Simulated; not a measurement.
## Converging the plane-wave cutoff: SiNi (Pm, 8 atoms in the cell)

```xyz
8
Lattice="5.1570 0.0000 0.0000 0.0000 3.3313 0.0000 0.0000 0.0000 5.5865" Properties=species:S:1:pos:R:3 pbc="T T T"
Si     4.2343     2.4984     3.3031
Si     0.9226     0.8328     2.3334
Si     3.5011     0.8328     0.4599
Si     1.6558     2.4984     5.1266
Ni     2.6195     0.8328     3.8464
Ni     2.5375     2.4984     1.7401
Ni     5.1160     2.4984     1.0532
Ni     0.0410     0.8328     4.5333
```

Method of the run: PBE (plane waves, PAW).

Base settings: basis.ecutwfc = 420 eV; kpoints.mp_grid.grid = 4 6 3; hamiltonian.xc = pbe; hamiltonian.pseudopotentials = {kind: paw} (the program's default PAW files); scf.occupations.method = gaussian; scf.occupations.width = 0.1 eV.

The second cell is the first with its lattice scaled by 0.98.

The mesh stays at the base's, so the ladder's end is converged at best in this setting alone.

The first pressure column holds the program's estimate of the finite-basis (Pulay) stress, which hides part of the cutoff error; the other is without it.

Only quantities that move along the ladder and can be compared are tabulated.

The count of work is k-points × plane waves × bands × iterations; it is no time. 

The starting cell comes from a database of computed structures (which also holds hypothetical and non-ambient phases and stackings), without a prior relaxation at this level. Its lattice was rescaled by up to half a per cent. One atom was moved a little off its site on purpose. Spin polarisation is off. In the base run, with a pressure of about 3 GPa the cell is away from its equilibrium volume at this level. Without a gap this mesh is coarse (it stands for a supercell whose shortest vector is 17 Å).

Steps (basis.ecutwfc): 145 eV; 170 eV; 190 eV; 210 eV; 230 eV; 250 eV; 295 eV; 335 eV; 380 eV; 420 eV; 460 eV; 505 eV; 565 eV; 630 eV; 735 eV; 840 eV; 1010 eV.

Task: What is the coarsest basis.ecutwfc that holds the energy of the compressed cell less the first within 0.5 meV/atom of the last step, with all finer ones?

Result: 380 eV, at 0.23 of the last step's count of work; the step before is off by 1.3 meV/atom.

Task: What is the coarsest basis.ecutwfc that holds the pressure without the Pulay estimate within 0.1 GPa of the last step, with all finer ones?

Result: 420 eV, at 0.27 of the last step's count of work; the step before is off by 0.35 GPa.

Task: What is the coarsest basis.ecutwfc that holds the pressure within 0.05 GPa of the last step, with all finer ones?

Result: 380 eV, at 0.23 of the last step's count of work; the step before is off by 0.31 GPa.

| basis.ecutwfc | free energy less the last step's (meV/atom) | energy of the compressed cell less the first (meV/atom) | pressure (GPa) | pressure without the Pulay estimate (GPa) | largest difference of a force vector from the last step's (eV/Å) | count of work / last |
|---|---|---|---|---|---|---|
| 145 eV | 53881.21 | 909.03 | -32.73 | -2539.31 | 2.492 | 0.11 |
| 170 eV | 22042.98 | 104.05 | -1.12 | -1177.72 | 1.744 | 0.088 |
| 190 eV | 10933.25 | 13.30 | 14.06 | -642.36 | 0.464 | 0.11 |
| 210 eV | 5343.81 | 87.52 | 8.72 | -346.27 | 0.214 | 0.12 |
| 230 eV | 2618.12 | 56.41 | 5.15 | -187.47 | 0.128 | 0.12 |
| 250 eV | 1260.00 | 55.44 | 5.50 | -99.66 | 0.118 | 0.14 |
| 295 eV | 206.56 | 45.91 | 4.61 | -19.35 | 0.027 | 0.16 |
| 335 eV | 30.07 | 43.80 | 3.69 | -1.01 | 0.015 | 0.19 |
| 380 eV | 3.12 | 42.71 | 3.42 | 3.02 | 0.002 | 0.23 |
| 420 eV | 1.46 | 42.53 | 3.38 | 3.33 | 0.000 | 0.27 |
| 460 eV | 0.98 | 42.51 | 3.38 | 3.33 | 0.000 | 0.31 |
| 505 eV | 0.57 | 42.51 | 3.38 | 3.35 | 0.000 | 0.36 |
| 565 eV | 0.39 | 42.51 | 3.38 | 3.37 | 0.000 | 0.36 |
| 630 eV | 0.27 | 42.50 | 3.38 | 3.37 | 0.000 | 0.49 |
| 735 eV | 0.10 | 42.50 | 3.38 | 3.37 | 0.000 | 0.62 |
| 840 eV | 0.05 | 42.50 | 3.38 | 3.37 | 0.000 | 0.76 |
| 1010 eV | 0.00 | 42.49 | 3.38 | 3.37 | 0.000 | 1.0 |

The energy difference between the two cells stays within 1 meV/atom of the last step's from 380 eV on, the total only from 460 eV on: much of the error is common to both cells and cancels.

At the lowest cutoff the pressure without the Pulay estimate lies 2540 GPa under the last step's, the usual sign of Pulay stress in an incomplete plane-wave basis.

Keys are those of the program.
